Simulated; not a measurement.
# Amorphous W₂₄O₇₂

The cell was made by melting and quenching with the CHGNet potential and then relaxed with DFT. O atoms were pushed apart under 1.9 Å during the dynamics, to hinder bonds among them. The hot cell started wider than the set density and was brought back towards it in steps. It is the lowest in DFT energy of 4 quenches. It is a model cell: composition and starting density were chosen by hand, and all elements were melted together. No dispersion term was used. Cycles of charging and discharging annealed it further.

Methods: PBE, scalar-relativistic without spin-orbit coupling; r2SCAN, scalar-relativistic without spin-orbit coupling; HSE06, scalar-relativistic without spin-orbit coupling. Geometry, pressure, stress and energy are those of the PBE run. Its sampling: a 2×2×2 Γ-centred mesh; Fermi-Dirac width 0.02 eV; no spin polarisation. Other functionals are single points at the zone centre (r2SCAN at 500 eV; exact exchange cut at the cell's faces), free to take moments where seeds were set. At PBE the levels at the filled edge of the gap are localised (band-tail or defect states).

```json
{
  "number_of_atoms_in_the_cell": "96",
  "Density (held, not predicted)": "6.46 g/cm^3",
  "volume_per_atom": "14.90 Å^3",
  "Pressure on a 2×2×2 Γ-centred mesh": "1.44 GPa",
  "Largest force and stress component on that mesh (the relaxation ran on the zone centre alone)": "0.09 eV/Å and 2.1 GPa",
  "Energy relative to WO3 (P4/nmm) (lowest mix at this level among the phases computed, not always the ambient ones)": "0.125 eV/atom",
  "Level gap on a 2×2×2 Γ-centred mesh (PBE)": "1.87 eV",
  "Level gap at the zone centre (PBE)": "1.92 eV",
  "Level gap at the zone centre (r2SCAN)": "2.21 eV",
  "Level gap at the zone centre (HSE06)": "3.17 eV"
}
```

Bonds are counted up to W-W 3.04 Å, W-O 2.62 Å, O-O 1.58 Å. Two cations that share two anions don't count as bonded, nor two that share one unless they lie closer than W-W 2.95 Å.

| Item | Result |
|---|---|
| Mean coordination of W by anions | 5.58 (10 with 5, 14 with 6) |
| Mean coordination of O | 1.86 (11 with 1, 60 with 2, 1 with 3) |
| Mean W-O bond | 1.933 Å (spread 0.173 Å, 134 counted) |
| Bond angle at W | mean 105.1°, spread 29.0° |

Its density started from a set value of 6.46 g/cm³. Cooling (nominally 150 K/ps over its main leg) ran many orders faster than in experiment, which tends to leave more defects and strain. A cell of this size samples the disorder only roughly. The volume was held where the preparation left it and the shape relaxed, at a PBE pressure of 1.4 GPa. Stress components on the final sampling reach 2.1 GPa. Cycles of charging lowered its energy after that relaxation.
